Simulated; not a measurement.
Si (Fd-3m), the program with PBEsol, rigid bands: band gap 0.47 eV, N_c = 3.00e19 cm⁻³ and N_v = 3.42e19 cm⁻³ at 300 K, conductivity masses of 0.282 mₑ (electrons) and 0.319 mₑ (holes). Take k_BT = 0.02585 eV.

### Question
What built-in voltage has an abrupt junction with N_A = 1e17 and N_D = 1e17 cm⁻³, all dopants ionised?

### Answer
V_bi = E_g/e − (k_BT/e) ln(N_c N_v/(N_A N_D)) = 0.47 − 0.02585 × 11.54 = 0.17 V. It follows the computed gap one for one, and PBEsol puts silicon's gap far too low, so a real junction has a much higher built-in voltage.

### Question
What thermal injection velocity √(2k_BT/πm) limits a ballistic channel?

### Answer
1.01e7 cm/s for electrons and 9.53e6 cm/s for holes, a ratio of √(m_h/m_e) = 1.06, for dilute carriers.

### Question
A film of it is 5 nm thick. Estimate the confinement energies in an infinite well.

### Answer
ħ²π²/(2m t²) = 0.376 eV·nm²/(m/mₑ × t²) gives 53.3 meV for electrons and 47.2 meV for holes, so the gap would widen to about 0.57 eV. Finite barriers and nonparabolic bands lower this, and with several valleys or bands the heaviest mass along the normal sets the lowest level, not this average.

Rigid, parabolic bands with the computed gap; masses take one relaxation time for all states. Spin-orbit coupling is left out; where it splits the top of the valence band, N_v and the p-type Seebeck coefficient come out somewhat high without it.
